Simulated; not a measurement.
Polymorphs of MgSe, PBEsol with spin-orbit coupling, rigid bands; geometry: cell and atoms relaxed with PBEsol.
- Fm-3m, primitive cell of 2: a = 3.854 Å, b = 3.854 Å, c = 3.854 Å, α = 60.00°, β = 60.00°, γ = 60.00°
- P6_3mc, primitive cell of 4: a = b = 4.2203 Å, c = 6.7828 Å, α = β = 90.00°, γ = 120.00°

```tsv
Space group	volume per atom (Å³)	band gap	electron conductivity mass	hole conductivity mass	Seebeck coefficient, n-type 1e19 cm⁻³
Fm-3m	20.2	1.64 eV	0.29 mₑ	0.95 mₑ	-241 μV/K
P6_3mc	26.2	2.42 eV	?	1.26 mₑ	?
```

Problem. What belongs in the gaps?

Solution. 
- P6_3mc, electron conductivity mass: 0.195 mₑ
- P6_3mc, Seebeck coefficient, n-type 1e19 cm⁻³: -112 μV/K

Masses are for dilute carriers at 300 K, harmonic means over directions unless an axis is named. Seebeck coefficients are for the stated density at 300 K, with one relaxation time for all states and whether or not that doping can be reached.

MgSe (P6_3mc) is not the form stable at room temperature and pressure; it is a metastable, high-pressure, high- or low-temperature or hypothetical form.
